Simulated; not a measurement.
We consider antifluorite K2O, described by PBE-D3(BJ) (PAW).

Numerical settings: plane-wave cutoff 520 eV, 10×10×10 k mesh, Fermi–Dirac smearing 0.01 eV, scalar-relativistic PAW data made under PBE.

The cell is scaled about its equilibrium volume:

| V (Å³/atom) | P (GPa) | direct gap at Γ (eV) | smallest gap on the k mesh (eV) |
|---|---|---|---|
| 20.195 | 2.17 | 2.737 | 2.125 |
| 20.625 | 1.37 | 2.624 | 2.047 |
| 21.054 | 0.65 | 2.518 | 1.973 |
| 21.484 | 0.00 | 2.416 | 1.902 |
| 21.914 | -0.58 | 2.319 | 1.833 |
| 22.343 | -1.10 | 2.227 | 1.768 |
| 22.773 | -1.57 | 2.139 | 1.705 |

The fundamental gap (1.90 eV at the equilibrium volume, with added k points) lies elsewhere than Γ–Γ.

The program is a quantum-chemistry and plane-wave code.
